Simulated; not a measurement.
# (Al,Ga)2O3: Al₁₇Ga₇O₃₆

A 60-atom cell of (Al,Ga)2O3 started in the corundum structure, site fractions Al 0.708, Ga 0.292, short-range order +0.09 in the first shell of the mixed sites (0 is random, a negative value favours unlike neighbours), space group P1 at the end.

The mixing enthalpy is taken against the end members in the corundum type (which need not be the stable form of Ga2O3), relaxed in the same cell and mesh.

All values below come from PBE (plane waves to 420 eV, PAW). No spin–orbit coupling; PBE gaps are too small against experiment. Its k-point mesh 3×4×2, Fermi–Dirac width 0.01 eV.

- volume per atom = 9.13 Å³
- Al–O bonds = 1.942 Å on average, from 1.855 to 2.031 (102)
- Ga–O bonds = 2.009 Å on average, from 1.903 to 2.142 (42)
- mixing enthalpy per site of the mixed sublattice = 26 meV
- departure of the mean lattice parameter from Vegard's line = under 0.15 %, inside the noise of the relaxations
- PBE gap over the mesh and listed points off it = 4.34 eV

```xyz
60
Lattice="7.3246 4.2287 -0.0041 -2.4400 4.2260 -0.0006 -0.0048 -0.0046 13.2787" Properties=species:S:1:pos:R:3 pbc="T T T"
Al    -2.4287     4.2209    11.3363
Al     2.4197     4.2242    11.3269
Al     0.0078     5.6375     2.4129
Al    -0.0069     2.8186     6.9120
Al     4.8815     5.6326     2.4294
Ga     2.4399     7.0341     6.9812
Al     7.3134     4.2292     4.6420
Ga     2.4526     4.2238     4.7007
Al     2.4338     1.3948     9.1243
Al    -0.0008     2.8264     0.2479
Ga     4.8765     5.6419     9.1879
Ga     4.8850     2.8115     0.3081
Al     4.8968     8.4589     1.9271
Al     2.4362     4.2257     1.9622
Ga    -0.0326     5.6254     6.3609
Al     0.0150     2.8141    10.8336
Ga     4.9148     5.6400     6.3437
Al     2.4178     7.0405    10.8481
Al     0.0204     0.0200     8.6364
Al     2.4096     4.2002     8.6514
Al     2.4195     1.4060    13.0094
Ga    -0.0149     2.8149     4.0907
Al     4.8958     5.6326    12.9929
Al     4.9017     2.8228     4.1417
O     -1.4897     2.8976     5.5397
O      3.4326     2.7842     5.4853
O      0.9340     4.2150     9.9909
O      0.9379     1.4143     1.0843
O      5.8638     4.1737     9.9886
O      3.4337     5.5747     1.0954
O      5.6507     4.0950     5.4533
O      0.7493     4.0577     5.5706
O      0.7464     1.2964     9.9848
O      5.6339     6.9390     1.0896
O      3.1118     5.5127     9.9945
O      3.1225     2.6985     1.0873
O      6.4315     5.6297     7.7557
O      1.4750     5.5888     7.8213
O      1.4828     2.8174    12.1756
O     -0.9804     4.2943     3.2834
O      3.9611     7.0233    12.1422
O      3.9747     4.2046     3.2447
O      4.1769     6.9833     7.7845
O      1.6671     2.7034     7.7919
O     -0.7481     4.1067    12.1928
O     -0.7819     1.2434     3.2780
O      4.1293     4.1372    12.1261
O      1.6976     5.5453     3.2475
O     -0.7471     4.3063     7.8109
O      4.0588     4.3585     7.7653
O      1.6544     5.7345    12.1531
O      1.7214     2.9239     3.2488
O     -0.7409     1.5227    12.1678
O      4.1565     7.1484     3.2799
O      0.6726     1.4986     5.5392
O      3.1939     5.7925     5.4819
O      3.1721     2.9326     9.9730
O      0.7423     4.3493     1.0989
O     -1.6538     2.9822    10.0092
O      5.6735     4.3939     1.0793
```
